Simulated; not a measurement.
SrO in the rock salt type, held in plane at the (001) lattices named and relaxed along the normal at PBE; tensile side. Left out are strains over 5 %, unequal in-plane strains and gaps under 0.1 eV.

Method: PBE (plane waves to 420 eV, PAW). Spin–orbit coupling is left out; PBE gaps are too small against experiment.

```csv
in-plane lattice of,in-plane strain (%),PBE gap (eV)
SrO +1 %,1.000,3.26
SrO +2 %,2.000,3.20
LaN,2.210,3.19
SrO +3 %,3.000,withheld
BaO -3 %,4.070,3.08
KF,4.330,3.07
```

**Question.** Fit y = a + b x to the rows shown by least squares, with x the second column and y the third, and predict the withheld row.

**Answer.** The fit gives a = 3.317 and b = -0.0575, with a root-mean-square miss of 0.002 on the rows shown. At x = 3.000 it predicts 3.14; the run gives 3.14, a miss of 0.00.
